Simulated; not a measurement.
A periodic model of liquid or glassy (it is in mid-quench) titania (Ti16O32): The frame is taken from the quench, at a set temperature of 1885 K (mean kinetic temperature of the ramp that ends there 1841 K), run with the CHGNet potential and a short-range wall. O atoms were pushed apart under 1.9 Å during the dynamics, to hinder bonds among them. The volume is set by the preparation, not predicted. It is a model cell: composition and starting density were chosen by hand, and all elements were melted together. The stretch lasted under a few ps.

```
TiO2
1.0
    8.26379     0.00000     0.00000
    0.00000     8.26379     0.00000
    0.00000     0.00000     8.26379
Ti O
16 32
Direct
  0.37012   0.23566   0.68493
  0.83190   0.13578   0.24234
  0.01600   0.47550   0.71950
  0.71599   0.82455   0.75540
  0.32442   0.63864   0.45005
  0.01830   0.90978   0.51200
  0.38172   0.81185   0.78025
  0.46578   0.19152   0.31717
  0.67534   0.23660   0.89677
  0.16811   0.35949   0.23887
  0.18472   0.94085   0.19406
  0.38548   0.53558   0.01184
  0.99001   0.65628   0.08294
  0.08571   0.10686   0.91549
  0.72176   0.48084   0.40795
  0.60675   0.80057   0.18068
  0.35480   0.72262   0.22076
  0.72394   0.95252   0.30409
  0.55857   0.30803   0.69840
  0.53765   0.43909   0.92593
  0.96228   0.65470   0.84918
  0.42160   0.98606   0.25092
  0.23239   0.80283   0.53896
  0.86496   0.76434   0.56037
  0.53557   0.55345   0.47585
  0.42893   0.39263   0.22726
  0.29021   0.25136   0.47092
  0.56046   0.76666   0.63582
  0.64914   0.20534   0.42116
  0.65245   0.15813   0.09786
  0.20086   0.20164   0.08922
  0.77425   0.74909   0.03111
  0.92849   0.01182   0.07027
  0.05478   0.07412   0.35381
  0.13793   0.48938   0.05251
  0.86123   0.41741   0.58445
  0.33924   0.06110   0.82046
  0.75308   0.67675   0.31134
  0.16745   0.30975   0.78274
  0.14354   0.50194   0.47369
  0.51846   0.75399   0.96217
  0.17512   0.87519   0.98436
  0.67973   0.03099   0.77369
  0.88467   0.30374   0.88150
  0.28332   0.61004   0.76985
  0.99647   0.97367   0.71071
  0.05702   0.79481   0.28114
  0.93553   0.34461   0.29212
```

Calculation: PBE, scalar-relativistic without spin-orbit coupling (plane waves to 420 eV, PAW). Sampling: one k-point at (1/4, 1/4, 1/4); Fermi-Dirac width 0.1 eV; no spin polarisation.

Problem. What static pressure (without the ions' kinetic part) does the frame have on this sampling and cutoff?

Solution. 0.22 GPa

Problem. Which atoms bear the largest forces, and how large is the r.m.s. force component?

Solution. Ti4 (6.06 eV/Å along [0.97, -0.05, 0.22]), Ti13 (4.65 eV/Å along [-0.57, 0.79, -0.24]), Ti1 (3.88 eV/Å along [-0.94, -0.12, -0.31]), Ti10 (3.87 eV/Å along [-0.58, -0.19, 0.79]), O46 (3.84 eV/Å along [0.32, 0.68, 0.66]), O28 (3.79 eV/Å along [-0.98, 0.19, 0.07]), O41 (3.49 eV/Å along [-0.83, 0.02, -0.56]), O47 (3.47 eV/Å along [-0.29, -0.88, -0.38]). The r.m.s. component is 1.46 eV/Å.
